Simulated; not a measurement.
**Effect of uniaxial strain ε_yy = +1.74 % on InP**

Start from InP in the zinc blende structure (space group F-43m, No. 216; a = 5.9598 Å). Axes: x, y, z lie along the cube axes.

Modification: uniaxial strain ε_yy = +1.74 %, all other strain components held at zero; the atoms relax in the strained cell.

All numbers come from PBE/PAW, no spin-orbit coupling, earlier PAW set. k-mesh 10×10×10 (Γ-centred); smearing 0.05 eV (Fermi–Dirac).

- Volume per atom = 26.92 Å³ (base 26.46 Å³)
- Space group = I-4m2 (No. 119) (base F-43m (No. 216))
- Shortest interatomic distance = 2.596 Å (base 2.581 Å)
- Energy relative to the base (free energy F) = +2.1 meV/atom
- Pressure (mean of the normal stresses, compression positive) = -0.99 GPa (base 0.00 GPa)
- Band gap = 0.32 eV (base 0.44 eV)
- Gap character = direct at Γ (base direct at Γ)
- Electron mass (principal values) = 0.028, 0.028, 0.033 mₑ (at Γ) (base 0.037 mₑ (at Γ))
- Valence-band top at Γ (three highest levels, from the VBM) = 0.00, 0.00, -0.08 eV (base 0.00, 0.00, 0.00 eV)
- Valley order (the lowest conduction-band minima on the path, energy above the VBM, named in the base's zone) = Γ 0.32 eV; L along [1-1-1] 1.31 eV; X along [001] 1.82 eV; X along [010] 1.91 eV (base Γ 0.44 eV; L along ⟨111⟩ 1.38 eV; X along ⟨100⟩ 1.85 eV)
- Stress (xx, yy, zz, yz, xz, xy; compression positive) = (-0.75, -1.48, -0.75, 0.00, 0.00, 0.00) GPa

Final structure:

```yaml
crystal:
  lattice:
    - [0.00000, 3.03175, 2.97990]
    - [2.97990, 0.00000, 2.97990]
    - [2.97990, 3.03175, 0.00000]
  atoms:
    - { symbol: P, position: [0.75000, 0.75000, 0.75000] }
    - { symbol: In, position: [0.00000, 0.00000, 0.00000] }
```

Masses are band curvatures over ±0.01 Å⁻¹ around the edge. One number stands for values within 4 % of each other. Whether these cells are dynamically stable was not tested. Labels are those of the standard path for the cell's own space group.
